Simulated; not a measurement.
Start of a relaxation of (ZnO)7/(CdO)1 wurtzite (10-10) superlattice on CdO (CdO held in this type, which need not be the stable form):

```xyz
32
Lattice="3.6699 0.0000 0.0000 0.0000 5.7966 0.0000 0.0000 0.0000 21.5615" Properties=species:S:1:pos:R:3 pbc="T T T"
Zn     0.0000     0.0000     0.0000
O      0.0000     2.1795     0.0000
Zn     1.8350     2.8983     0.8754
O      1.8350     5.0778     0.8754
Zn     1.8350     0.0000     2.6262
O      1.8350     2.1795     2.6262
Zn     0.0000     2.8983     3.5016
O      0.0000     5.0778     3.5016
Zn     0.0000     0.0000     5.2523
O      0.0000     2.1795     5.2523
Zn     1.8350     2.8983     6.1277
O      1.8350     5.0778     6.1277
Zn     1.8350     0.0000     7.8785
O      1.8350     2.1795     7.8785
Zn     0.0000     2.8983     8.7539
O      0.0000     5.0778     8.7539
Zn     0.0000     0.0000    10.5047
O      0.0000     2.1795    10.5047
Zn     1.8350     2.8983    11.3801
O      1.8350     5.0778    11.3801
Zn     1.8350     0.0000    13.1308
O      1.8350     2.1795    13.1308
Zn     0.0000     2.8983    14.0062
O      0.0000     5.0778    14.0062
Zn     0.0000     0.0000    15.7570
O      0.0000     2.1795    15.7570
Zn     1.8350     2.8983    16.6324
O      1.8350     5.0778    16.6324
Cd     1.8350     0.0000    18.5672
O      1.8350     2.1795    18.5672
Cd     0.0000     2.8983    19.6266
O      0.0000     5.0778    19.6266
```

The numbers are results of PBE (plane waves to 420 eV, PAW), not measurements. Spin–orbit coupling is left out. Its k-point mesh 9×5×2, Fermi–Dirac width 0.01 eV.

Held fixed: cell quantities a, b, angles; free forces relaxed under 0.02 eV/Å.

### Question
What does it relax into, and how much energy is released?

### Answer
The energy falls by 1.281 eV, and the end has space group Pmn2_1, which the start had and the run cannot lower.

```xyz
32
Lattice="3.6699 0.0000 0.0000 0.0000 5.7966 0.0000 0.0000 0.0000 20.9967" Properties=species:S:1:pos:R:3 pbc="T T T"
Zn     0.0000     0.0512     0.0559
O      0.0000     2.1383     0.1728
Zn     1.8350     2.9293     0.8598
O      1.8350     5.0326     0.7415
Zn     1.8350    -0.0011     2.6095
O      1.8350     2.1282     2.7073
Zn     0.0000     2.8968     3.3885
O      0.0000     5.0250     3.2999
Zn     0.0000    -0.0041     5.1656
O      0.0000     2.1248     5.2509
Zn     1.8350     2.8943     5.9335
O      1.8350     5.0227     5.8506
Zn     1.8350    -0.0046     7.7155
O      1.8350     2.1241     7.7977
Zn     0.0000     2.8937     8.4812
O      0.0000     5.0224     8.3990
Zn     0.0000    -0.0040    10.2633
O      0.0000     2.1244    10.3461
Zn     1.8350     2.8941    11.0312
O      1.8350     5.0230    10.9458
Zn     1.8350    -0.0015    12.8082
O      1.8350     2.1267    12.8968
Zn     0.0000     2.8971    13.5873
O      0.0000     5.0265    13.4894
Zn     0.0000     0.0310    15.3369
O      0.0000     2.1343    15.4552
Zn     1.8350     2.9495    16.1408
O      1.8350     5.0366    16.0240
Cd     1.8350     0.1111    18.1045
O      1.8350     2.3571    18.0368
Cd     0.0000     3.0094    19.0889
O      0.0000     5.2554    19.1566
```
